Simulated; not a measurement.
# Zinc-blende LiF (model structure): enthalpy of formation by level of theory

No measured value is used here. Values are static-lattice energies at 0 K against bcc Li and F₂ gas, without zero-point or thermal terms. A second code gives about 0.08 eV per F atom lower, so the absolute values are less certain than their digits suggest.

```
level (code)         value (eV/atom)
-------------------  ---------------
LDA                  -3.122
PBE                  -2.940
PBEsol                  [?]
PBE-D3(BJ)           -2.994
PBE-D4                  [?]
rVV10                -3.083
r²SCAN               -3.127
HSE06                -3.053
PBE0                    [?]
```

Question: Some entries are withheld; supply them.

Answer: 
- PBEsol, value (eV/atom): -2.924
- PBE-D4, value (eV/atom): -2.981
- PBE0, value (eV/atom): -3.061

HSE06, PBE0: exact exchange on metals, here the bcc Li reference, is sensitive to the k mesh and can open a false gap. Values are at the level's own equilibrium cell; PBE0 at the r²SCAN cell. The program's density-functional and Hartree–Fock values are scalar-relativistic unless marked +SOC, with PAW data made under PBE.

A model structure was made by putting elements into a prototype or built by hand; it is no filed structure, need not be a known phase, and can be a saddle point held by its symmetry.
